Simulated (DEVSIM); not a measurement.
Device: Al/Ta2O5/n-GaAs capacitor, at 300 K.

Layer 1 from the left is Ta2O5, thickness (nm) 4.60. Layer 2 from the left is GaAs, thickness (nm) 3100, Nd (cm⁻³) 4.3e16.

Metal gate on the left, work function 4.1 eV. Fixed charge at the semiconductor interface 0 cm⁻² (in units of +e); interface traps 2.9e10 cm⁻² eV⁻¹, uniform in energy, neutral level at 0.5 of the gap above the valence band.

This is a model device: material constants are rounded textbook-type values typed into the input, and sizes, dopings and lifetimes were drawn at random. Values at 300 K.

Ta2O5: gap (eV) 4.4, affinity (eV) 3.3, permittivity 24. GaAs: gap (eV) 1.424, affinity (eV) 4.07, permittivity 12.9, Nc (cm⁻³) 4.7e17, Nv (cm⁻³) 9e18.

DEVSIM, 1D Poisson equation in equilibrium, Boltzmann statistics, complete ionisation; no quantum confinement or tunnelling. Metal contacts follow the ideal Schottky-Mott rule: no Fermi-level pinning, no interface dipoles.

### Question
What does the simulation give for the minimum of the low-frequency capacitance, the flat-band voltage, the threshold voltage (band bending 2φF)?

### Answer
minimum of the low-frequency capacitance 0.0653 μF/cm²; flat-band voltage -0.03 V; threshold voltage (band bending 2φF) -1.29 V.
